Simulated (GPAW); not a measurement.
A working GPAW input for CsCl (Pm-3m, 2 atoms in the cell) (DFT PBE, plane waves, GPAW PAW datasets PBE (gpaw-data 1.0.1)):

```python
from ase import Atoms
from ase.units import GPa
from gpaw import GPAW

atoms = Atoms(['Cs', 'Cl'],
              cell=[[4.110550, 0.000000, 0.000000],
                    [0.000000, 4.110550, 0.000000],
                    [0.000000, 0.000000, 4.110550]],
              positions=[[0.000000, 0.000000, 0.000000],
                         [2.055275, 2.055275, 2.055275]],
              pbc=True)

calc = GPAW(mode={'name': 'pw', 'ecut': 600},
            xc='PBE',
            kpts={'size': (4, 4, 4), 'gamma': True},
            occupations={'name': 'fermi-dirac', 'width': 0.0},
            nbands=-4,
            convergence={'forces': 0.001, 'bands': -2},
            symmetry={'symmorphic': False, 'tolerance': 0.0005},
            maxiter=100)

atoms.calc = calc

energy = atoms.get_potential_energy()
print('Energy (eV):', round(energy, 6))
forces = atoms.get_forces()
print('Forces (eV/Ang):')
print(forces.round(5))
stress = atoms.get_stress()
print('Stress (GPa, Voigt):', (stress / GPa).round(4))
```

The run converged in 30 iterations: free energy E − TS (from the program's reference atoms) -6.4837 eV; top of the valence band (on the code's own zero) 2.40 eV; gap on the k-point mesh 5.31 eV; pressure 1.20 GPa. Each of these slips is then made, one at a time:

(1)
```diff
+            charge=1,
```

(2)
```diff
-calc = GPAW(mode={'name': 'pw', 'ecut': 600},
+calc = GPAW(mode={'name': 'pw', 'ecut': 40},
```

(3)
```diff
-            nbands=-4,
+            nband=-4,
```

Predict the outcome of each change.


(1) An unintended net charge. The run converged in 40 iterations without an error; against the sound input the printed pressure goes from 1.20 to -17.89 GPa (not a physical pressure, since in a charged periodic cell it depends on the neutralising background and the zero of the potential) and no clean gap remains on the mesh (levels overlap or are partly filled), against 5.31 eV before.

(2) An energy in the wrong unit. The program stopped with an error at about iteration 3, with the message: ValueError: Too few plane waves or grid points.

(3) A keyword that the program does not know. The program stopped before any SCF iteration, with the message: TypeError: Unknown GPAW parameter: nband.

The starting cell comes from a database of computed structures (which also holds hypothetical and non-ambient phases and stackings), without a prior relaxation at this level. Its lattice was rescaled by a random factor within 2.5 % of one.

Left out of this page: 4 runs of the series outside the window shown, repeating another row's setting, or not comparable.
